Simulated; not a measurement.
Consider this model of amorphous Ge12Sb12Te30B3. The frame is taken from the quench, at a set temperature of 300 K (mean kinetic temperature of the stretch 337 K), run with the CHGNet potential and a short-range wall. The volume is set by the preparation, not predicted. It is a model cell: composition and starting density were chosen by hand, and all elements were melted together. The stretch lasted under a few ps.

```xyz
57
Lattice="12.1230 0.0000 0.0000 0.0000 12.1230 0.0000 0.0000 0.0000 12.1230" Properties=species:S:1:pos:R:3 pbc="T T T"
Ge     4.6388     7.3395     5.8844
Ge     6.6306    10.9093     9.2742
Ge     7.7274     7.8702     2.6827
Ge     3.6198     0.9398     0.7761
Ge    11.7127     7.9963     3.7781
Ge     7.4494     2.2933    11.2352
Ge    10.8877     4.5835     9.5429
Ge     9.1835     4.1803     3.5719
Ge     8.7894     6.4621     0.7323
Ge     6.1212     9.3020     5.5752
Ge     8.1315     8.6450     7.0059
Ge    11.3463     1.1606     5.5484
Sb     5.0270    11.2786    11.4312
Sb     3.0477     0.3749     4.4134
Sb     2.1606     9.6682     9.0644
Sb     9.0183     9.0268    10.4809
Sb     2.3879     7.1017     7.3838
Sb     5.9834     7.3949     9.3987
Sb    11.6887     3.8585     6.3814
Sb     3.7577     4.2886     0.5152
Sb     3.3081     3.7565     5.2310
Sb    11.1402     0.8525    10.1063
Sb     3.9822     1.1237     9.0559
Sb     7.0382     1.3684     2.6606
Te    10.2023    11.9456     7.5511
Te     7.8195     1.3795     8.7245
Te     7.7221    11.9143     0.3266
Te     9.4077     9.2293     1.3505
Te     5.2419     4.9292     6.8499
Te     2.2205     6.1580    11.3331
Te     1.6706    11.3613     1.7522
Te     8.2622     5.8251    10.1344
Te    10.0876     0.7872     3.3109
Te     5.7398     1.1051     5.1165
Te     4.7674     6.3250     3.3336
Te    10.8211     3.0558    11.8638
Te     8.8536     6.6945     4.7327
Te     5.2075    10.0841     3.0058
Te     8.4464    10.7103     4.8271
Te     1.3557     4.3221     8.5348
Te    10.9690     5.3577     1.6565
Te     1.0848     6.0180     4.8648
Te    11.7273    10.1833    10.6622
Te     4.2560    10.8980     7.4584
Te     1.7373     1.4761    11.0088
Te     5.2010     7.8757     0.2118
Te     1.2310     8.4148     1.6936
Te     1.7401     1.4511     6.9928
Te     6.9623     4.1076     1.6882
Te     5.2271     3.4593    10.1740
Te     8.8386     3.5627     6.1595
Te     2.2563     2.7495     2.5825
Te    11.5207     7.7428     7.9579
Te     1.1629    10.0304     5.5242
B      5.5352     8.0907     2.3448
B      0.9675     9.0364     7.3131
B      7.4251     9.0665     8.9332
```

These are PBE-D3(BJ), scalar-relativistic without spin-orbit coupling, PAW (unnamed code default set, large-core Te) (plane waves to 420 eV) values and carry that method's errors. Sampling: one k-point at (1/4, 1/4, 1/4); Fermi-Dirac width 0.05 eV; collinear spin, started from a total moment of 1 μB (the moments died out). One k-point is coarse where levels lie close to the Fermi energy, as here: forces can move by some tenths of an eV/Å on a denser mesh.

Q: What static pressure (without the ions' kinetic part) does the frame have on this sampling and cutoff?

A: 0.70 GPa

Q: Give the DFT forces beside those of the CHGNet potential, and the mean absolute difference of the components.

A: 
| atom | Fx | Fy | Fz | Fx CHGNet | Fy CHGNet | Fz CHGNet |
|---|---|---|---|---|---|---|
| Ge1 | -0.16 | -0.34 | -0.65 | -0.12 | -0.06 | -0.13 |
| Ge2 | -0.47 | 0.49 | -0.44 | 0.04 | -0.11 | -0.18 |
| Ge3 | -1.22 | -0.24 | 0.21 | -0.94 | -0.16 | 0.05 |
| Ge4 | -0.21 | 0.20 | 0.68 | -0.01 | -0.17 | 0.10 |
| Ge5 | -0.12 | 0.68 | 0.18 | 0.09 | 0.08 | -0.10 |
| Ge6 | 0.52 | 0.63 | 0.45 | 0.11 | 0.07 | 0.01 |
| Ge7 | 0.29 | -0.30 | -0.18 | -0.03 | 0.07 | 0.01 |
| Ge8 | -0.19 | 0.12 | -0.58 | 0.09 | -0.09 | -0.19 |
| Ge9 | -0.63 | -0.15 | 0.12 | -0.20 | -0.04 | -0.10 |
| Ge10 | -0.48 | 1.05 | -0.16 | -0.02 | 0.31 | 0.01 |
| Ge11 | 0.73 | -0.10 | 0.02 | -0.09 | 0.27 | 0.20 |
| Ge12 | 0.20 | 0.12 | 0.27 | 0.17 | 0.22 | 0.04 |
| Sb13 | 0.64 | -0.93 | -0.21 | 0.10 | -0.12 | -0.04 |
| Sb14 | -0.56 | -0.22 | -0.21 | -0.16 | -0.17 | -0.17 |
| Sb15 | 0.41 | 0.17 | 0.92 | 0.06 | 0.03 | 0.32 |
| Sb16 | 0.47 | -0.29 | -0.08 | -0.17 | -0.11 | -0.10 |
| Sb17 | -0.20 | -0.35 | 0.09 | -0.15 | 0.36 | 0.13 |
| Sb18 | 0.03 | 0.14 | -0.22 | 0.00 | 0.28 | 0.12 |
| Sb19 | -0.60 | -0.02 | -0.68 | -0.24 | 0.02 | -0.18 |
| Sb20 | 0.28 | 0.40 | -0.26 | 0.02 | 0.12 | -0.07 |
| Sb21 | -0.20 | -0.37 | -0.04 | -0.10 | -0.13 | -0.19 |
| Sb22 | 0.07 | -0.65 | -0.54 | -0.17 | -0.09 | -0.18 |
| Sb23 | -0.50 | 0.54 | 0.67 | -0.09 | 0.10 | 0.07 |
| Sb24 | 0.33 | 0.27 | -0.03 | 0.09 | -0.01 | 0.18 |
| Te25 | -0.07 | -0.48 | -0.67 | -0.17 | -0.20 | -0.08 |
| Te26 | -0.35 | -0.59 | -0.67 | 0.08 | -0.07 | 0.04 |
| Te27 | -0.26 | -0.71 | -0.78 | -0.07 | -0.04 | -0.18 |
| Te28 | 0.87 | 0.56 | 0.05 | 0.41 | 0.23 | -0.23 |
| Te29 | 0.59 | 0.10 | 0.51 | 0.27 | -0.01 | 0.15 |
| Te30 | -0.31 | -0.01 | -0.30 | -0.04 | 0.04 | 0.09 |
| Te31 | -0.50 | -0.40 | 0.24 | 0.14 | -0.12 | 0.15 |
| Te32 | 0.20 | -0.16 | 0.03 | 0.23 | -0.12 | -0.24 |
| Te33 | -0.43 | 0.16 | -0.58 | -0.17 | 0.03 | -0.16 |
| Te34 | -0.28 | 0.54 | 0.80 | -0.10 | 0.22 | 0.15 |
| Te35 | -0.45 | -0.52 | 0.71 | -0.35 | -0.15 | 0.36 |
| Te36 | -0.43 | 0.48 | 0.39 | -0.15 | 0.12 | 0.08 |
| Te37 | 0.08 | -0.26 | 0.16 | -0.01 | 0.12 | 0.40 |
| Te38 | -0.28 | 0.89 | 0.85 | -0.22 | 0.44 | 0.34 |
| Te39 | 0.39 | -0.21 | 0.23 | -0.02 | -0.20 | 0.32 |
| Te40 | 0.59 | 0.18 | 1.52 | -0.05 | 0.16 | 0.49 |
| Te41 | 0.77 | 0.04 | 0.05 | 0.23 | -0.01 | 0.14 |
| Te42 | 0.41 | -0.37 | -0.01 | 0.02 | -0.29 | -0.15 |
| Te43 | -0.23 | 0.37 | 0.45 | 0.28 | -0.03 | 0.06 |
| Te44 | 0.94 | -1.23 | -0.89 | 0.42 | -0.49 | -0.09 |
| Te45 | 0.61 | 0.46 | -0.44 | 0.17 | 0.00 | -0.02 |
| Te46 | -0.47 | 0.19 | -0.83 | 0.06 | 0.14 | -0.50 |
| Te47 | 0.55 | 0.33 | -0.42 | 0.01 | 0.10 | 0.05 |
| Te48 | 0.61 | 0.02 | 0.01 | 0.10 | 0.01 | -0.26 |
| Te49 | 0.21 | 0.00 | 0.24 | 0.06 | -0.08 | -0.13 |
| Te50 | -0.07 | 0.53 | 0.05 | -0.13 | 0.32 | 0.16 |
| Te51 | -0.42 | -0.20 | 0.98 | 0.03 | -0.01 | 0.15 |
| Te52 | -0.32 | -0.51 | 0.32 | -0.08 | 0.20 | 0.27 |
| Te53 | -1.17 | -0.42 | 0.29 | -0.45 | -0.23 | 0.02 |
| Te54 | -0.41 | 0.40 | -1.99 | -0.10 | 0.60 | -1.51 |
| B55 | 1.16 | -0.28 | -0.01 | 0.94 | -0.34 | -0.29 |
| B56 | 0.17 | -0.09 | 0.77 | 0.30 | -0.88 | 1.10 |
| B57 | -0.15 | 0.32 | -0.37 | 0.06 | -0.13 | -0.31 |
(forces in eV/Å)
Mean absolute difference 0.324 eV/Å against an r.m.s. DFT component of 0.51 eV/Å.
